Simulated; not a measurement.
Start from MgO in the rock salt structure (space group Fm-3m, No. 225; a = 4.254 Å). Axes: x, y, z lie along the cube axes.

Computed with PBE, without spin-orbit coupling.

For the base:

* **Band gap**: 4.46 eV
* **Shortest interatomic distance**: 2.127 Å
* **Valence-band top at Γ**: 0.00, 0.00, 0.00 eV

Now apply this change: tensile biaxial strain of 1.00 % in the plane normal to [001], as in epitaxy on a mismatched substrate; the out-of-plane cell vector and the atoms relax.

Q: How does this affect the band gap, energy relative to the base, shortest interatomic distance, out-of-plane strain and valence-band top at Γ?

A: The band gap drops by 0.14 eV to 4.32 eV; the energy grows by 1.7 meV/atom; the shortest interatomic distance shrinks by 0.014 Å, from 2.127 Å to 2.113 Å; the out-of-plane strain is -0.65 %; the valence-band top at Γ (three highest levels, from the VBM) changes from 0.00, 0.00, 0.00 eV to 0.00, 0.00, -0.04 eV.

Stability against distortions was not tested.
